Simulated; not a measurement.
The parent structure is CsSnI$_{3}$ in the cubic perovskite structure (space group Pm-3m, No. 221; a = 6.271 Å). Axes: x, y, z lie along the cube axes.

Level of theory: PBE/PAW, no spin-orbit coupling.

For the base:

| Property | Value |
|---|---|
| Volume per atom | 49.33 Å³ |
| Valley order | R along ⟨111⟩ 0.45 eV |

Modification: biaxial strain −0.50 %, plane normal [111], relaxed out of plane (Cartesian); in-plane vectors clamped, the third vector and the atoms free.

Task: What does the calculation give for the volume per atom after the change?

Result: The volume per atom increases by 0.04 Å³, from 49.33 Å³ to 49.37 Å³.

Task: Predict the new in-plane stress.

Result: The mean in-plane stress (compression positive) is +0.1 GPa.

Task: What happens to the valley order?

Result: The valley order (the lowest conduction-band minima on the path, energy above the VBM, named in the base's zone) goes from R along ⟨111⟩ 0.45 eV to R along [111] 0.45 eV; M along [110] 0.88 eV.

With I present, leaving out spin-orbit coupling can change the band edges. The levels and masses belong to the bands next to the band gap. Whether these cells are dynamically stable was not tested. Many cubic perovskites are stable only at high temperature; tilts and polar distortions were not tested.
